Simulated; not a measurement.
Consider O vacancy in bixbyite In2O3, neutral cell. The step: a nearby O atom hops onto the vacant site; the atom moves 2.79 Å along (0.18, 0.00, -0.21) of the unit cell; the moving atom starts with neighbours In at 2.11, In at 2.23, In at 2.26, In at 2.36 Å and ends with In at 2.11, In at 2.23, In at 2.26, In at 2.36 Å. A PBE band (plane-wave PAW, one k-point at (0.250, 0.250, 0.250), 80 host sites, 54 SCF runs with any check of the saddle's order, static, no finite-size correction) gives a forward barrier of 0.61 eV. The saddle point's order was not checked. The charge state is imposed; whether it is stable for some Fermi level was not computed. Forms of the defect that were not tried may lie lower.

Single points at the band's start and saddle point can refine it. Rough cost of one point, in units of the band's mean SCF on the same machine:

| Level | Cost of one point |
|---|---|
| PBE, a 2×2×2 k-point mesh shifted by half a step | about 4 |
| r2SCAN at 500 eV, one k-point at (0.250, 0.250, 0.250) | about 3 |

Problem. Which of these move the barrier by more than 0.1 eV, and how far does each move it?

Solution. PBE, a 2×2×2 k-point mesh shifted by half a step: +0.02 eV; r2SCAN at 500 eV, one k-point at (0.250, 0.250, 0.250): +0.17 eV. Each functional is compared with PBE at the same k-points.

The program is a code for electronic structure.
